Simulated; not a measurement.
Unnamed-code run on Bi3Au (Pm-3m, 4 atoms in the cell): self-consistent single point.

Method of the run: LDA (PW92), PAW files made with PBE (plane waves; the unnamed code).

```
Bi3Au
1.0
    4.82641     0.00000     0.00000
    0.00000     4.82641     0.00000
    0.00000     0.00000     4.82641
Bi Au
3 1
Direct
  0.00000   0.50000   0.50000
  0.50000   0.00000   0.50000
  0.50000   0.50000   0.00000
  0.00000   0.00000   0.00000
```

Reference input (self-consistent single point, DFT, PBEsol, plane waves, PAW files made with PBE): kpoints.mp_grid.grid = 5 5 5; hamiltonian.xc = pbesol; hamiltonian.pseudopotentials = {kind: paw} (the program's default PAW files); scf.occupations.method = fermi_dirac; scf.occupations.width = 0.1 eV. This run's input differs from it in these lines:

Unnamed-code input:
```diff
@@ -13,3 +13,3 @@
 hamiltonian:
-  xc: pbesol
+  xc: lda
   pseudopotentials: { paw: { folder: ./paw }, kind: paw }
```

Log, with long lists cut:

```
SCF iter   1: F=—  HF=-49133.758623 eV  |F-HF|=—  |Δ(HF+E_count)|=         —  Δρ=1.27e-1  dr2=3.98e1  ethr=3.10e-3  ⟨swp⟩=7.9  Hψ=1650  notcnv=0
all-band conjugate gradients solve this SCF's bands
preconditioner: auto → Kerker (q_TF=auto, 2.484 Å⁻¹)
SCF iter   2: F=—  HF=-49130.834711 eV  |F-HF|=—  |Δ(HF+E_count)|=    2.92e0  Δρ=6.60e-2  dr2=1.22e1  ethr=3.10e-3  ⟨swp⟩=2.4  Hψ=613  notcnv=0
   [... lines left out ...]
SCF iter   6: F=—  HF=-49129.092354 eV  |F-HF|=—  |Δ(HF+E_count)|=   5.48e-4  Δρ=3.05e-4  dr2=2.75e-4  ethr=4.05e-6  ⟨swp⟩=2.0  Hψ=490  notcnv=0  defer=1
SCF iter   7: F=—  HF=-49129.092316 eV  |F-HF|=—  |Δ(HF+E_count)|=   3.80e-5  Δρ=1.01e-4  dr2=2.57e-5  ethr=4.29e-7  ⟨swp⟩=2.0  Hψ=420  notcnv=0  defer=1
SCF iter   8: F=—  HF=-49129.092280 eV  |F-HF|=—  |Δ(HF+E_count)|=   3.60e-5  Δρ=2.38e-5  dr2=1.44e-6  ethr=4.01e-8  ⟨swp⟩=2.0  Hψ=455  notcnv=0  defer=1
SCF iter   9: F=-49129.092280 eV  HF=-49129.092280 eV  |F-HF|=5.01e-8  |Δ(HF+E_count)|=   2.45e-7  Δρ=4.45e-6  dr2=5.66e-8  ethr=1.56e-10  ⟨swp⟩=5.4  Hψ=1579  notcnv=0
SCF 1 converged in 9 iterations: F = -49129.092280 eV  dr2 = 5.66e-8
Free energy (F): -49129.092280 eV
Internal energy: -49129.003267 eV  (E = F + TS)
E sigma→0 (E₀):  -49129.047774 eV
Entropy (-TS):   -0.089013 eV (-22.253 meV/atom)
Fermi energy:    12.460231 eV
--- Forces (eV/Å), atoms counted from 1 ---
  atom   1  Bi     0.00000000     0.00000000    -0.00000000
   [... zero for the other atoms too ...]
--- Stress (GPa, compression-positive) ---
       -4.660196       0.000000       0.000000
       -0.000000      -4.660196       0.000000
        0.000000       0.000000      -4.660196
  P = ⅓ Tr σ = -4.6602 GPa (-46.602 kbar)
  The stress holds the Pulay correction. Without it, at fixed plane waves, as pw.x and ABINIT print it: P = -4.6772 GPa
```

The run converged in 9 iterations. Against the reference run the pressure goes from -3.00 to -4.66 GPa.

The starting cell comes from a database of computed structures (which also holds hypothetical and non-ambient phases and stackings), without a prior relaxation at this level. With a pressure of about -5 GPa the cell is away from its equilibrium volume at this level. The unnamed code's pressure includes its estimate of the finite-basis (Pulay) stress.
